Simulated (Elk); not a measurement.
**Elk on PmSm (P3m1, 2 atoms in the cell)**

No slip was planted in this input, yet its SCF did not converge at the first settings. Method: DFT, LDA (PW92), all-electron FP-LAPW, Elk's shipped species files, default APW+lo basis.

Input as run:

```
tasks
  0

spinpol
  .true.

reducebf
  0.5

swidth
  0.00367493

maxscl
  100

avec
    7.0458482351   -0.0000001392    0.0000000000
   -3.5229239970    6.1018836324    0.0000000000
    0.0000000000    0.0000000000   11.0282810366

sppath
  'species/'

atoms
  2
  'Pm.in'
  1
  0.6666666667  0.3333333333  0.5085680000    0.0 0.0 -2.0
  'Sm.in'
  1
  0.3333333333  0.6666666667  0.0000000000    0.0 0.0 -2.5

ngridk
  5 5 3
```

Log, with long lists cut:

```
│ Self-consistent loop started │
│ Loop number : 1 │
 total energy                :     -20248.8843889
 total moment                :    7.182807937
│ Loop number : 2 │
 total energy                :     -20256.6551692
 total moment                :    7.545934820
RMS change in Kohn-Sham potential (target) :    1.997352804     (  0.1000000000E-05)
Absolute change in total energy (target)   :    7.770780283     (  0.1000000000E-03)
│ Loop number : 3 │
 total energy                :     -20315.3466724
 total moment                :    7.902388987
RMS change in Kohn-Sham potential (target) :    2.554555849     (  0.1000000000E-05)
Absolute change in total energy (target)   :    60.63419823     (  0.1000000000E-03)
│ Loop number : 4 │
   [... lines left out ...]
Absolute change in total energy (target)   :   0.3196318648E-03 (  0.1000000000E-03)
│ Loop number : 98 │
 total energy                :     -20447.8161192
 total moment                :    13.08665502
RMS change in Kohn-Sham potential (target) :   0.1183893309E-04 (  0.1000000000E-05)
Absolute change in total energy (target)   :   0.3314979804E-03 (  0.1000000000E-03)
│ Loop number : 99 │
 total energy                :     -20447.8156280
 total moment                :    13.08664533
RMS change in Kohn-Sham potential (target) :   0.3804741766E-05 (  0.1000000000E-05)
Absolute change in total energy (target)   :   0.4083158237E-03 (  0.1000000000E-03)
│ Loop number : 100 │
Reached self-consistent loops maximum

Energies :
 Fermi                       :     0.212806419560
 xc effective B-field        :    -0.719611365508
 external B-field            :      0.00000000000
 total energy                :     -20447.8159378
 (external B-field energy excluded from total)

Density of states at Fermi energy :    382.8788473
 (states/Hartree/unit cell)

Estimated indirect band gap :   0.1019625828E-02
 from k-point      8 to k-point     14
Estimated direct band gap   :   0.1576483264E-02
 at k-point      4

Charges :
 core                        :    92.00000000
 valence                     :    31.00000000
 interstitial                :    3.882310617
 muffin-tins (core leakage)
  species :    1 (Pm)
   atom    1                 :    59.02305840     (  0.4025463400E-04)
  species :    2 (Sm)
   atom    1                 :    60.09463098     (  0.2690604527E-04)
 total in muffin-tins        :    119.1176894
 total calculated charge     :    123.0025298
 total charge                :    123.0000000
 error                       :   0.2529758235E-02

Moments :
 interstitial                :    1.895383004
 muffin-tins
  species :    1 (Pm)
   atom    1                 :    5.072548067
  species :    2 (Sm)
   atom    1                 :    6.118718103
 total in muffin-tins        :    11.19126617
 total moment                :    13.08664917

│ Self-consistent loop stopped │
```

Which changes of the SCF settings fix it?

Of the changes tried, two brought convergence, each on its own: broydpm: default → 0.05 0.15, or swidth: 0.00367493 Ha → 0.00734986 Ha. Others may work too.

```csv
change,ending,iterations,free energy with smearing term (eV/atom),net moment (μB/atom)
mixtype: default → 0,not converged,100,–,–
broydpm: default → 0.05 0.15,converged,77,-278206.7071,6.54
mixtype: default → 0; beta0: default → 0.02,not converged,100,–,–
rmtall: default → 1.6 bohr,not converged,100,–,–
swidth: 0.00367493 Ha → 0.00734986 Ha,converged,69,-278207.0491,6.33
```

The starting cell comes from a database of computed structures (which also holds hypothetical and non-ambient phases and stackings), without a prior relaxation at this level. Its lattice was rescaled by up to half a per cent. One atom was moved a little off its site on purpose. Spin-orbit coupling is off. The lower free energy at the larger swidth comes from the smearing's entropy term, not from a better ground state. Plain LDA without a U describes open 4f shells poorly, so these runs are a test of convergence only.
